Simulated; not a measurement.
Structure of molten Si40C24 (periodic cell): The frame is taken from the liquid, at a set temperature of 3500 K (mean kinetic temperature of the stretch 3793 K), run with the CHGNet potential and a short-range wall. The volume is set by the preparation, not predicted. It is a model cell: composition and starting density were chosen by hand, and all elements were melted together. Levels lie close to the Fermi energy in this frame, and no moments were tried. The stretch lasted under a few ps.

```
CELL_PARAMETERS angstrom
      9.52691     0.00000     0.00000
      0.00000     9.52691     0.00000
      0.00000     0.00000     9.52691
ATOMIC_POSITIONS crystal
  Si 0.81137 0.56085 0.44520
  Si 0.63117 0.79144 0.50555
  Si 0.66140 0.13258 0.88921
  Si 0.31484 0.18918 0.00537
  Si 0.05007 0.21612 0.99765
  Si 0.79751 0.73521 0.85001
  Si 0.17271 0.42613 0.97839
  Si 0.01001 0.46575 0.38317
  Si 0.45444 0.79767 0.19387
  Si 0.31091 0.34720 0.25991
  Si 0.24084 0.48435 0.71186
  Si 0.14813 0.70188 0.06256
  Si 0.77625 0.25155 0.20167
  Si 0.48252 0.20967 0.54767
  Si 0.02068 0.98371 0.88484
  Si 0.58643 0.51643 0.07304
  Si 0.55872 0.72825 0.90542
  Si 0.88375 0.90590 0.06126
  Si 0.07220 0.82362 0.33776
  Si 0.78201 0.71370 0.20786
  Si 0.16107 0.15019 0.73614
  Si 0.86276 0.36507 0.93655
  Si 0.04156 0.36534 0.71950
  Si 0.84360 0.31419 0.59085
  Si 0.64617 0.97511 0.06138
  Si 0.73813 0.94616 0.31758
  Si 0.33950 0.59618 0.36745
  Si 0.95732 0.57624 0.82990
  Si 0.12240 0.03809 0.18661
  Si 0.68503 0.15125 0.48312
  Si 0.36471 0.94490 0.50444
  Si 0.04421 0.87465 0.56615
  Si 0.07270 0.19652 0.49822
  Si 0.28945 0.09679 0.33180
  Si 0.55800 0.12431 0.25243
  Si 0.40560 0.42668 0.52117
  Si 0.26652 0.83701 0.89540
  Si 0.57401 0.56678 0.72443
  Si 0.36346 0.18141 0.75892
  Si 0.58669 0.59755 0.30702
  C  0.89166 0.16691 0.87088
  C  0.39379 0.18829 0.17362
  C  0.35564 0.76107 0.77133
  C  0.44113 0.33949 0.89929
  C  0.65628 0.77199 0.74318
  C  0.10391 0.65293 0.29751
  C  0.70200 0.41342 0.66775
  C  0.65752 0.47023 0.53527
  C  0.34915 0.65550 0.69405
  C  0.84439 0.07961 0.18577
  C  0.17286 0.53420 0.35253
  C  0.43175 0.41976 0.78129
  C  0.56924 0.96016 0.55334
  C  0.70105 0.30473 0.01925
  C  0.72691 0.68148 0.02086
  C  0.95734 0.44682 0.06562
  C  0.57084 0.37749 0.96169
  C  0.84625 0.73533 0.50851
  C  0.27869 0.26689 0.47808
  C  0.20826 0.84993 0.12306
  C  0.34373 0.81644 0.36904
  C  0.43851 0.55856 0.19261
  C  0.47118 0.85405 0.02607
  C  0.51202 0.07996 0.78812
```

Computed with PBE, scalar-relativistic without spin-orbit coupling (plane waves to 420 eV, PAW). Sampling: one k-point at (1/4, 1/4, 1/4); Fermi-Dirac width 0.1 eV; no spin polarisation. One k-point is coarse where levels lie close to the Fermi energy, as here: forces can move by some tenths of an eV/Å on a denser mesh.

Task: What static pressure (without the ions' kinetic part) does the frame have on this sampling and cutoff?

Result: 7.45 GPa

Task: What forces act on the atoms?

Result: 
```
atom     Fx     Fy     Fz
----  -----  -----  -----
Si1   -0.81   0.99   0.08
Si2    2.85  -1.77   1.64
Si3    2.29   0.68  -0.02
Si4   -0.70   0.82  -1.54
Si5    0.32  -1.35   0.96
Si6    2.72   1.24   0.61
Si7   -0.78   1.79   1.15
Si8   -1.05  -3.08  -0.41
Si9   -1.96  -1.48   3.53
Si10  -0.46   1.41   0.27
Si11   2.39   1.07   0.26
Si12  -2.89  -6.10  -0.76
Si13  -0.55   1.46   0.27
Si14  -2.72  -0.23   0.32
Si15   0.70   1.02  -2.42
Si16   0.87   3.04   0.01
Si17  -1.80   1.48   1.80
Si18  -0.24   0.65   1.85
Si19   0.03   2.51  -0.51
Si20   0.60   0.50  -0.58
Si21  -6.57  -1.81  -0.55
Si22  -2.21  -1.05  -2.60
Si23  -0.37  -0.22  -0.17
Si24   0.35  -1.10   0.18
Si25  -1.75  -1.00   0.48
Si26   0.74   0.69  -0.43
Si27   2.92   2.92   0.09
Si28   2.20  -1.21   0.30
Si29  -2.02  -2.04  -1.74
Si30   1.94  -2.54  -1.27
Si31   1.16   0.35   1.39
Si32  -1.63   0.07   1.01
Si33   0.75   0.15  -0.18
Si34   0.97   1.48   1.74
Si35   0.55   0.54  -0.05
Si36   0.63   0.30  -0.14
Si37  -1.56   4.44   5.36
Si38  -0.40  -1.76  -1.02
Si39   6.05   1.11   0.84
Si40   1.88   0.86   2.12
C41   -0.53  -0.61  -0.58
C42    0.97   0.23   2.27
C43    2.28  -0.22  -2.53
C44    0.65  -0.54   0.69
C45   -2.22  -1.62  -2.29
C46   -0.61  -3.12  -2.02
C47   -0.61   1.24   0.36
C48   -0.74   0.63   0.80
C49   -0.22  -2.51  -1.74
C50    1.11  -3.10  -0.26
C51   -1.55   0.40  -0.85
C52   -2.46   1.48  -2.16
C53   -1.35   2.24   0.01
C54   -2.94  -0.50  -1.76
C55   -1.64  -2.03   0.86
C56    3.96   0.53   1.62
C57    1.16  -2.46   1.28
C58   -0.58   1.89   0.28
C59   -0.38  -1.35  -2.35
C60    1.02   6.53   1.90
C61    0.83  -3.39  -1.62
C62   -1.43   0.52  -0.10
C63    0.85   1.75  -3.29
C64    1.98  -0.83  -0.41
```
(forces in eV/Å)
